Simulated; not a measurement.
Levels about the gap of amorphous Si₂₄O₅₁In₂ (77 atoms in a cell of 1138 Å³, 2.51 g/cm³; zone centre alone, so wide bands show as single levels with stretches between that a denser mesh fills), at the geometry that PBE relaxed, where it gives -0.1 GPa on a denser mesh. The participation number counts the atoms over which a state spreads; weights are charges in smoothed Voronoi cells. The levels come from a single point, so bond lengths are those of that geometry. Method of the levels: PBE, scalar-relativistic without spin-orbit coupling. Sampling: the zone centre alone; Fermi-Dirac width 0.02 eV; no spin polarisation. At PBE the levels at the filled edge of the gap are localised (band-tail or defect states), and the lowest empty levels, with much weight on In, also spread over few atoms. The highest filled and lowest empty levels lie 3.64 eV apart at the zone centre.

A CHGNet melt-quench gave the starting glass, which DFT then relaxed. O atoms were pushed apart under 1.9 Å during the dynamics, to hinder bonds among them. The hot cell started wider than the set density and was brought back towards it in steps. It is the lowest in DFT energy of 2 quenches. It is a model cell: composition and starting density were chosen by hand, and all elements were melted together. No dispersion term was used. Its density started from a set value of 2.47 and ended at 2.51 g/cm³. Cooling (nominally 320 K/ps over its main leg) ran many orders faster than in experiment, which tends to leave more defects and strain. A cell of this size samples the disorder only roughly. The volume was free in the relaxation, at fixed shape. Stress components on the final sampling reach 2.3 GPa.

```json
[
 {"E - E(highest filled), eV": "-0.37", "filling": "filled", "participation number": "14.1", "largest on": "O, 2 neighbours", "weight O": "0.95", "weight In": "0.01", "weight Si": "0.04"},
 {"E - E(highest filled), eV": "-0.32", "filling": "filled", "participation number": "18.3", "largest on": "O, 2 neighbours", "weight O": "0.95", "weight In": "0.01", "weight Si": "0.03"},
 {"E - E(highest filled), eV": "-0.21", "filling": "filled", "participation number": "12.7", "largest on": "O, 2 neighbours", "weight O": "0.95", "weight In": "0.01", "weight Si": "0.03"},
 {"E - E(highest filled), eV": "-0.18", "filling": "filled", "participation number": "11.5", "largest on": "O, 2 neighbours", "weight O": "0.95", "weight In": "0.02", "weight Si": "0.03"},
 {"E - E(highest filled), eV": "-0.14", "filling": "filled", "participation number": "10.0", "largest on": "O, 2 neighbours", "weight O": "0.96", "weight In": "0.01", "weight Si": "0.03"},
 {"E - E(highest filled), eV": "-0.04", "filling": "filled", "participation number": "2.7", "largest on": "O, 2 neighbours", "weight O": "0.95", "weight In": "0.01", "weight Si": "0.03"},
 {"E - E(highest filled), eV": "0.00", "filling": "filled", "participation number": "8.3", "largest on": "O, 2 neighbours", "weight O": "0.96", "weight In": "0.01", "weight Si": "0.03"},
 {"E - E(highest filled), eV": "3.64", "filling": "empty", "participation number": "10.3", "largest on": "In, 3 neighbours", "weight O": "0.56", "weight In": "0.32", "weight Si": "0.12"},
 {"E - E(highest filled), eV": "4.20", "filling": "empty", "participation number": "8.6", "largest on": "In, 4 neighbours", "weight O": "0.54", "weight In": "0.39", "weight Si": "0.07"},
 {"E - E(highest filled), eV": "5.38", "filling": "empty", "participation number": "25.1", "largest on": "In, 3 neighbours", "weight O": "0.52", "weight In": "0.18", "weight Si": "0.30"},
 {"E - E(highest filled), eV": "5.82", "filling": "empty", "participation number": "18.7", "largest on": "In, 3 neighbours", "weight O": "0.61", "weight In": "0.21", "weight Si": "0.17"},
 {"E - E(highest filled), eV": "6.15", "filling": "empty", "participation number": "34.0", "largest on": "Si, 4 neighbours", "weight O": "0.60", "weight In": "0.03", "weight Si": "0.36"}
]
```

Most localised among these is the filled level at -0.04 eV, on a O atom, which has 2 neighbours (Si 1.60 Å, In 2.05 Å).
